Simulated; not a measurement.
Starting structure for N on the 1x1 (111) surface of rock-salt TiN (cut with top plane Ti), one in a 1x1 cell, started at the site 'hollow Ti-Ti-Ti over Ti at depth 2.3 Å'.

Host crystal: rock-salt TiN, a metal or without a clear band gap (PBE).

```yaml
crystal:
  lattice:
    - [3.00301, 0.00000, 0.00000]
    - [-1.50151, 2.60069, 0.00000]
    - [0.00000, 0.00000, 26.50000]
  atoms:
    - { symbol: Ti, position: [0.33333, 0.66667, 0.36455] }
    - { symbol: N, position: [0.00000, 0.00000, 0.40645] }
    - { symbol: Ti, position: [0.66667, 0.33333, 0.45252] }
    - { symbol: N, position: [0.33333, 0.66667, 0.50000] }
    - { symbol: Ti, position: [0.00000, 0.00000, 0.54748] }
    - { symbol: N, position: [0.66667, 0.33333, 0.59355] }
    - { symbol: Ti, position: [0.33333, 0.66667, 0.63545] }
    - { symbol: N, position: [0.00000, 0.00000, 0.69659] }
```

These are PBE (plane waves to 420 eV, PAW) values and carry that method's errors.

Set-up: 8 atoms, 7.2 Å thick at the start under the adsorbate (thin: gaps and levels are the slab's own); mesh 10x10x1; 0.1 eV smearing; dipole correction on; 3 atoms held, the rest relaxed; start symmetry kept, larger cells not searched; no spin, no spin-orbit, no U, no dispersion correction. Held atoms (counted from 1): 1, 2, 3.

### Question
Which atoms move most when this structure relaxes, how far, and what energy is gained?

### Answer
the energy falls by 3.19 eV. At the end it is bonded to 3 Ti. In PBE it is, or lies within 0.03 eV of, the lowest of the starts that converged. Moves over a fifth of the largest (Å, atoms counted from 1):

```json
[
 {"atom": "N8", "Δx": "0.00", "Δy": "0.00", "Δz": "-0.55"},
 {"atom": "Ti7", "Δx": "0.00", "Δy": "0.00", "Δz": "0.30"},
 {"atom": "N6", "Δx": "0.00", "Δy": "0.00", "Δz": "-0.13"}
]
```

Path of the relaxation:

```
step  E − E_final (eV)  largest force component (eV/Å)
----  ----------------  ------------------------------
1                3.185                           4.665
2                1.781                           5.645
3                0.306                           2.245
4                0.094                           1.263
5                0.007                           0.282
6                0.000                           0.101
7                0.000                           0.017
```
